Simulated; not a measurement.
Consider Zr in the hcp (Mg type) structure (space group P6_3/mmc, No. 194; a = 3.231 Å, c = 5.179 Å; relaxed with 0.1 eV smearing). Axes: x lies along a and z along c of the hexagonal cell.

Calculations: PBE (plane waves to 420 eV, PAW, no spin-orbit coupling), earlier PAW set.

The change: a pure shear with ε_xy = ε_yx = 0.0314, atoms relaxed at fixed cell.

**Question.** Estimate the effect on the energy relative to the base and largest internal atomic displacement.

**Answer.** The energy grows by 9.1 meV/atom; the largest internal atomic displacement comes out as 0.068 Å.

The cells carry an imposed strain or load. No phonon test of stability was made. The final runs are not spin-polarised.

The program is an electronic-structure code.
